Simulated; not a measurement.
## C (diamond structure), cut as [111] wire, round, 0.67 nm across, 3 periods a cell, H-ended

Method: PBE, support functions at accuracy medium on the grid of 420 eV (PAW).

Basis: localised support functions (accuracy medium) on a full density matrix. k-points: zone centre alone; occupations: fixed; spin polarisation not allowed. No spin-orbit coupling.

 The period along the axis is held at the bulk value.

Levels round the gap, from the highest filled one. The participation number counts the atoms that a level spreads over, the last column its weight on the ending and the atoms that carry it. Levels of equal energy can mix freely, so differences in participation number among them (98 against 141 at -0.57 eV) have no physical meaning.

| level | E (eV) | participation number | weight |
|---|---|---|---|
| filled, level 266 | -0.82 | 117 | 0.66 |
| filled, level 267 | -0.57 | 98 | 0.57 |
| filled, level 268 | -0.57 | 141 | 0.57 |
| filled, level 269 | -0.57 | 141 | 0.57 |
| filled, level 270 | -0.57 | 141 | 0.57 |
| filled, level 271 | -0.47 | 138 | 0.59 |
| filled, level 272 | -0.47 | 138 | 0.59 |
| filled, level 273 | 0.00 | 94 | 0.38 |
| empty, level 274 | 3.53 | 100 | 0.97 |
| empty, level 275 | 3.87 | 102 | 0.97 |
| empty, level 276 | 3.87 | 102 | 0.97 |
| empty, level 277 | 3.96 | 78 | 0.97 |
| empty, level 278 | 3.97 | 88 | 0.98 |
